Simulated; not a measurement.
# What biaxial strain +1.50 %, plane normal [001], relaxed out of plane does to HfN

Take HfN in the rock salt structure (space group Fm-3m, No. 225; a = 4.548 Å; relaxed with 0.1 eV smearing) as the base. Axes: x, y, z lie along the cube axes.

Modification: biaxial strain +1.50 %, plane normal [001], relaxed out of plane (Cartesian); in-plane vectors clamped, the third vector and the atoms free.

Computed with PBE, no spin-orbit coupling. k-mesh 22×22×22 (Γ-centred); smearing 0.1 eV (Fermi–Dirac).

```csv
quantity,base,changed,shift
volume per atom,11.76 Å³,12.05 Å³,+0.29 Å³
shortest interatomic distance,2.274 Å,2.261 Å,-0.013 Å
energy relative to the base (free energy F),0 meV/atom,+9.9 meV/atom,+9.9 meV/atom
"pressure (mean of the normal stresses, compression positive)",0.0 GPa,-5.8 GPa,-5.8 GPa
band gap,zero,zero,–
out-of-plane strain,–,-0.56 %,–
ratio −ε⊥/ε∥,–,0.38,–
```

Cost of the whole job for the changed cell (relaxation, final SCF and bands): around 70 core-seconds (rough).

Stability against distortions was not tested. The final runs are not spin-polarised. An odd electron count without spin: HfN.
